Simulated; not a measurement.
Base system: VN in the rock salt structure (space group Fm-3m, No. 225; weakly magnetic (sensitive to the mesh)).

```
VN
1.0
    0.00000     2.05144     2.05144
    2.05144     0.00000     2.05144
    2.05144     2.05144     0.00000
N V
1 1
Direct
  0.00000   0.00000   0.00000
  0.50000   0.50000   0.50000
```

All numbers come from r2SCAN (plane waves to 500 eV, PAW, without spin-orbit coupling).

Base values:

```
Quantity          Result
---------------  -------
Volume per atom  8.63 Å³
```

Now apply this change: full substitution V → Hf, then cell and atoms are relaxed.

Q: Predict the new volume per atom.

A: The volume per atom rises by 2.952 Å³ to 11.59 Å³.

Other magnetic orders, which the real material may have, were not ruled out. Whether these cells are dynamically stable was not tested. Seeded moments were not kept for the base. Spin-polarised in the final run: base; the other runs are not. An odd electron count without spin: HfN.

The program is a code for electronic structure.
